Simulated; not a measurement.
Start of a relaxation of an armchair WSe2 nanoribbon, N = 6, bare edges:

```yaml
crystal:
  lattice:
    - [19.50000, 0.00000, 0.00000]
    - [0.00000, 14.50000, 0.00000]
    - [0.00000, 0.00000, 5.75041]
  atoms:
    - { symbol: Se, position: [0.28718, 0.38690, 0.66667] }
    - { symbol: W, position: [0.28718, 0.50000, 0.33333] }
    - { symbol: Se, position: [0.28718, 0.61310, 0.66667] }
    - { symbol: Se, position: [0.37231, 0.38690, 0.16667] }
    - { symbol: W, position: [0.37231, 0.50000, 0.83333] }
    - { symbol: Se, position: [0.37231, 0.61310, 0.16667] }
    - { symbol: Se, position: [0.45744, 0.38690, 0.66667] }
    - { symbol: W, position: [0.45744, 0.50000, 0.33333] }
    - { symbol: Se, position: [0.45744, 0.61310, 0.66667] }
    - { symbol: Se, position: [0.54256, 0.38690, 0.16667] }
    - { symbol: W, position: [0.54256, 0.50000, 0.83333] }
    - { symbol: Se, position: [0.54256, 0.61310, 0.16667] }
    - { symbol: Se, position: [0.62769, 0.38690, 0.66667] }
    - { symbol: W, position: [0.62769, 0.50000, 0.33333] }
    - { symbol: Se, position: [0.62769, 0.61310, 0.66667] }
    - { symbol: Se, position: [0.71282, 0.38690, 0.16667] }
    - { symbol: W, position: [0.71282, 0.50000, 0.83333] }
    - { symbol: Se, position: [0.71282, 0.61310, 0.16667] }
```

Level of theory: PBE (plane waves to 420 eV, PAW). Mesh 1×1×6. No spin polarisation, so a magnetic state wasn't tested. Isolated but for its images some 11 Å away. A hypothetical model, cut from the flat sheet. Values not marked SOC lack spin–orbit coupling. Fermi–Dirac width 0.02 eV. Atoms and the period are free.

Q: What does it relax into, and how much energy is released?

A: The free energy falls by 1.709 eV a period.

```yaml
crystal:
  lattice:
    - [19.50000, 0.00000, 0.00000]
    - [0.00000, 14.50000, 0.00000]
    - [0.00000, 0.00000, 5.68330]
  atoms:
    - { symbol: Se, position: [0.28099, 0.38481, 0.65948] }
    - { symbol: W, position: [0.31157, 0.50000, 0.36296] }
    - { symbol: Se, position: [0.28099, 0.61519, 0.65948] }
    - { symbol: Se, position: [0.37334, 0.37244, 0.15260] }
    - { symbol: W, position: [0.36593, 0.50000, 0.85441] }
    - { symbol: Se, position: [0.37334, 0.62756, 0.15260] }
    - { symbol: Se, position: [0.45477, 0.38810, 0.66757] }
    - { symbol: W, position: [0.45473, 0.50000, 0.32332] }
    - { symbol: Se, position: [0.45477, 0.61190, 0.66757] }
    - { symbol: Se, position: [0.54523, 0.38810, 0.16757] }
    - { symbol: W, position: [0.54527, 0.50000, 0.82332] }
    - { symbol: Se, position: [0.54523, 0.61190, 0.16757] }
    - { symbol: Se, position: [0.62666, 0.37244, 0.65260] }
    - { symbol: W, position: [0.63407, 0.50000, 0.35441] }
    - { symbol: Se, position: [0.62666, 0.62756, 0.65260] }
    - { symbol: Se, position: [0.71901, 0.38481, 0.15948] }
    - { symbol: W, position: [0.68843, 0.50000, 0.86296] }
    - { symbol: Se, position: [0.71901, 0.61519, 0.15948] }
```
